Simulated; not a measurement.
## Effect of C → Mo on W2C

Consider W₂C (space group P-3m1, No. 164; a = 3.035 Å, c = 4.656 Å).

It is then changed as follows: full substitution C → Mo, then cell and atoms are relaxed.

Computed with PBE-D3(BJ), PAW, 420 eV (spin-orbit coupling left out). Γ-centred 18×18×8 mesh, Fermi–Dirac width 0.05 eV, for the changed cell.

```yaml
density: 16.00 g/cm³ (base 16.98 g/cm³)
lattice_parameter_a: 2.972 Å (base 3.035 Å)
c/a ratio: 2.118 (base 1.534)
space_group: P-3m1 (No. 164) (base P-3m1 (No. 164))
shortest_interatomic_distance: 2.705 Å (base 2.117 Å)
band_gap: zero (base zero)
```

Final structure:

```yaml
crystal:
  lattice:
    - [2.97165, 0.00000, 0.00000]
    - [-1.48582, 2.57352, 0.00000]
    - [0.00000, 0.00000, 6.29299]
  atoms:
    - { symbol: Mo, position: [0.00000, 0.00000, 0.00000] }
    - { symbol: W, position: [0.33333, 0.66667, 0.33226] }
    - { symbol: W, position: [0.66667, 0.33333, 0.66774] }
```

Cost of the whole job for the changed cell (relaxation, final SCF and bands): very roughly 100 core-seconds.

Whether these cells are dynamically stable was not tested. As relaxed here, MoW2 is a hypothetical phase, not in the database extracts checked. The final runs are not spin-polarised. MoW2 changed shape or symmetry markedly on relaxing and may have left the parent's structure type. The D3 term's C6 switches between coordination references near this geometry, which can add small steps to energies.
